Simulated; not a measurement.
A periodic model of liquid or glassy (it is in mid-quench) Hf18O35N: The frame is taken from the quench, at a set temperature of 2392 K (mean kinetic temperature of the ramp that ends there 2721 K), run with the CHGNet potential and a short-range wall. O and N atoms were pushed apart under 1.9 Å during the dynamics, to hinder bonds among them. The volume is set by the preparation, not predicted. It is a model cell: composition and starting density were chosen by hand, and all elements were melted together. Formal charges leave 1 hole over. Levels lie close to the Fermi energy in this frame, and no moments were tried. The stretch lasted under a few ps.

```xyz
54
Lattice="8.8679 0.0000 0.0000 0.0000 8.8679 0.0000 0.0000 0.0000 8.8679" Properties=species:S:1:pos:R:3 pbc="T T T"
Hf     0.0342     5.2541     5.4096
Hf     1.6868     4.2240     8.7665
Hf     0.6235     1.8469     2.0925
Hf     2.7830     0.9043     7.9473
Hf     5.0816     0.7872     4.7232
Hf     2.2065     2.2757     4.4802
Hf     6.5402     6.7704     4.1589
Hf     7.8937     7.2158     8.1695
Hf     7.0784     4.1042     1.6506
Hf     0.1014     8.4584     5.3140
Hf     3.4835     6.5143     5.8835
Hf     3.5470     4.7424     3.1142
Hf     8.1529     2.1155     7.5545
Hf     3.9519     8.4475     2.5266
Hf     5.0136     3.3253     7.0965
Hf     6.3845     0.8402     0.9002
Hf     4.6957     6.4161     0.0569
Hf     0.9457     6.8210     2.0097
O      1.4388     7.2106     5.9767
O      4.1774     1.5779     6.5334
O      7.3644     1.9397     2.2451
O      4.3907     5.5194     7.1166
O      3.0606     4.1199     5.3130
O      2.2540     2.6741     2.5541
O      3.9355     8.0904     4.7286
O      0.5402     6.0815     0.2852
O      0.0681     3.6534     1.2699
O      6.4363     2.6150     8.7097
O      1.6082     8.5973     1.4467
O      5.1447     3.4197     2.3833
O      7.4961     6.4023     6.3741
O      2.6079     5.6655     1.2548
O      4.4001     6.4709     2.1330
O      3.7812     3.6460     8.4692
O      8.5129     0.2957     0.5878
O      3.0307     7.4811     7.7749
O      6.6780     8.4294     5.3736
O      6.9381     2.8247     6.1158
O      7.9647     0.2269     7.2111
O      1.3481     2.1973     8.8184
O      6.3045     7.9234     8.6735
O      6.2004     5.2047     8.7403
O      8.4091     7.1563     3.5919
O      5.1078     5.5415     4.4380
O      1.1805     0.6081     3.7578
O      0.2619     2.5126     4.2191
O      4.1605     0.8218     0.6196
O      3.7031     1.2471     3.4452
O      0.4732     3.9652     7.2042
O      1.2896     1.3404     6.2596
O      7.1211     6.1310     1.8714
O      7.6255     4.9233     4.2184
O      1.8118     5.7616     3.6236
N      5.8065     8.5711     2.7355
```

Method: PBE, scalar-relativistic without spin-orbit coupling (plane waves to 420 eV, PAW). Sampling: the zone centre alone; Fermi-Dirac width 0.1 eV; no spin polarisation, though the count of electrons is odd. One k-point is coarse where levels lie close to the Fermi energy, as here: forces can move by some tenths of an eV/Å on a denser mesh.

Q: What static pressure (without the ions' kinetic part) does the frame have on this sampling and cutoff?

A: 2.06 GPa

Q: Give the DFT forces beside those of the CHGNet potential, and the mean absolute difference of the components.

A: 
| atom | Fx | Fy | Fz | Fx CHGNet | Fy CHGNet | Fz CHGNet |
|---|---|---|---|---|---|---|
| Hf1 | 3.24 | -1.04 | 1.18 | 3.20 | -0.85 | 1.88 |
| Hf2 | -0.03 | 0.30 | 1.85 | 0.21 | 0.57 | 1.76 |
| Hf3 | -3.61 | -4.08 | -1.20 | -3.24 | -3.95 | -1.38 |
| Hf4 | -0.78 | -1.33 | 1.51 | -1.05 | -1.50 | 1.25 |
| Hf5 | 5.18 | 0.56 | 1.47 | 4.40 | 0.82 | 1.63 |
| Hf6 | -1.88 | 0.22 | 3.59 | -1.02 | -0.18 | 3.07 |
| Hf7 | 0.31 | 1.02 | -3.18 | 0.15 | 0.69 | -2.72 |
| Hf8 | 3.02 | -0.88 | 0.72 | 3.12 | -0.93 | 0.32 |
| Hf9 | -4.65 | 0.90 | 0.66 | -4.41 | 0.80 | 0.55 |
| Hf10 | 0.05 | 3.13 | -1.23 | 0.21 | 3.03 | -0.95 |
| Hf11 | -3.86 | 0.24 | -2.39 | -3.59 | 0.13 | -1.70 |
| Hf12 | 2.98 | -0.48 | -1.81 | 2.93 | -0.23 | -1.77 |
| Hf13 | 1.83 | 1.53 | -1.24 | 1.64 | 1.34 | -1.60 |
| Hf14 | -3.77 | -1.23 | -3.95 | -4.34 | -1.64 | -4.02 |
| Hf15 | 2.67 | 2.85 | -0.07 | 2.26 | 2.67 | -0.37 |
| Hf16 | 0.25 | -0.60 | 3.15 | 0.44 | -0.39 | 2.55 |
| Hf17 | 0.03 | 0.27 | 1.09 | -0.58 | 0.34 | 1.08 |
| Hf18 | -0.25 | 0.65 | 1.35 | -0.27 | 0.87 | 1.22 |
| O19 | -1.37 | -1.69 | -0.51 | -1.70 | -1.61 | -1.04 |
| O20 | -0.30 | -0.68 | -0.67 | -0.16 | -0.69 | -0.44 |
| O21 | 0.35 | 0.68 | 0.16 | 0.05 | 0.60 | -0.11 |
| O22 | 2.20 | -1.89 | 1.09 | 2.34 | -1.86 | 0.98 |
| O23 | -0.16 | -0.55 | -1.02 | 0.00 | -0.69 | -1.07 |
| O24 | 2.36 | 4.39 | -0.51 | 1.65 | 4.72 | -0.78 |
| O25 | 0.12 | -0.85 | 0.59 | 0.02 | -1.00 | 0.38 |
| O26 | -1.90 | 0.03 | -3.13 | -2.27 | -0.13 | -2.99 |
| O27 | 1.41 | 1.47 | -0.76 | 1.27 | 1.45 | -0.65 |
| O28 | 0.24 | -0.34 | -1.00 | 0.48 | -0.42 | -0.91 |
| O29 | 2.53 | -0.77 | 0.94 | 2.67 | -0.68 | 0.86 |
| O30 | -0.32 | 2.44 | 0.36 | -0.07 | 2.42 | 0.41 |
| O31 | 1.69 | -0.55 | -0.63 | 1.90 | -0.73 | -0.47 |
| O32 | -0.31 | -2.69 | -1.11 | -0.11 | -2.79 | -0.77 |
| O33 | 0.83 | 0.38 | 0.40 | 0.72 | 0.14 | 0.38 |
| O34 | -3.08 | -0.87 | 1.09 | -3.16 | -0.82 | 1.13 |
| O35 | -2.94 | 0.51 | 0.15 | -3.20 | 0.21 | 0.16 |
| O36 | 2.02 | 1.99 | -0.19 | 2.32 | 2.09 | 0.07 |
| O37 | -1.14 | 1.11 | -1.89 | -0.94 | 1.08 | -2.21 |
| O38 | -1.40 | -0.59 | 1.06 | -1.38 | -0.56 | 1.66 |
| O39 | 1.39 | -1.37 | -2.16 | 1.55 | -1.22 | -1.63 |
| O40 | 1.43 | -1.45 | -0.63 | 1.70 | -1.43 | -0.36 |
| O41 | -5.91 | 0.06 | 1.21 | -5.67 | 0.22 | 1.54 |
| O42 | 0.90 | -1.12 | -0.25 | 1.20 | -0.78 | 0.07 |
| O43 | 2.85 | 2.09 | 2.13 | 2.90 | 2.26 | 1.83 |
| O44 | -3.71 | -0.61 | 0.95 | -3.78 | -0.32 | 0.69 |
| O45 | -0.58 | -2.98 | 0.69 | -0.95 | -2.63 | 1.15 |
| O46 | 0.16 | 2.31 | -0.30 | 0.07 | 2.07 | -0.83 |
| O47 | 0.12 | -1.23 | -0.34 | 0.16 | -1.09 | -0.44 |
| O48 | 0.48 | 1.77 | 2.01 | 0.78 | 1.53 | 2.16 |
| O49 | -0.45 | 1.30 | -1.67 | -0.70 | 1.38 | -1.60 |
| O50 | 0.98 | -1.32 | 1.25 | 1.07 | -1.34 | 1.12 |
| O51 | 0.69 | -0.58 | 0.87 | 0.83 | -0.84 | 0.54 |
| O52 | -1.86 | -1.56 | -2.01 | -1.57 | -1.33 | -2.21 |
| O53 | -0.10 | 0.05 | 1.17 | -0.43 | -0.15 | 1.27 |
| N54 | 2.04 | 1.11 | 1.16 | 2.39 | 1.32 | 1.29 |
(forces in eV/Å)
Mean absolute difference 0.220 eV/Å against an r.m.s. DFT component of 1.79 eV/Å.
